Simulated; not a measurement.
For SiF₄ (I-43m, No. 217, 5 atoms in the cell), rVV10 (PAW) gives:

```
Property                               Value
------------------------------  ------------
equilibrium lattice constant a       5.342 Å
bulk modulus B0                     9.83 GPa
cohesive energy                 4.97 eV/atom
band gap                             7.44 eV
```

What does r²SCAN+rVV10 (PAW) give for the same quantities?


- lattice constant a: 5.242 Å (drops by 1.9 %)
- bulk modulus: 12.0 GPa (grows by 22 %)
- cohesive energy: 5.07 eV/atom (increases by 0.10 eV/atom)
- band gap: 8.80 eV (grows by 1.36 eV)

Changes are worked out from the printed values.

Unless a cell is named, each level is at its own relaxed cell (rVV10 15.23, r²SCAN+rVV10 14.41 Å³/atom).

Density-functional gaps are differences of (generalised) Kohn–Sham levels.

Caveats: the relaxation could not lower the start's symmetry, so the cell can be a saddle point above a distorted one (rVV10, r²SCAN+rVV10). The program's density-functional and Hartree–Fock values are scalar-relativistic unless marked +SOC, with PAW data made under PBE.
